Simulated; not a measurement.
Consider the following.

```
C
1.0
    0.00000     1.71323     1.71323
    1.71323     0.00000     1.71323
    1.71323     1.71323     0.00000
C
2
Direct
  0.00000   0.00000   0.00000
  0.25000   0.25000   0.25000
```

All values below come from LDA, finite-displacement electron-phonon coupling, linearised Boltzmann equation (plane waves, PAW, scalar-relativistic). Condition of this run: hydrostatic pressure 50 GPa (the target of the relaxation). Cell: relaxed with this functional, without spin-orbit coupling, then loaded as said.

Problem. What phonon-limited electron drift mobility does this give at 300 K?

Solution. 1650 cm²/(V·s).

Scattering by harmonic phonons alone: no impurities, screening or carrier-carrier scattering, bands fixed at 0 K. The fine mesh is 120×120×120; one of 60×60×60 gives 1697 cm²/(V·s). The mesh was bound by memory.
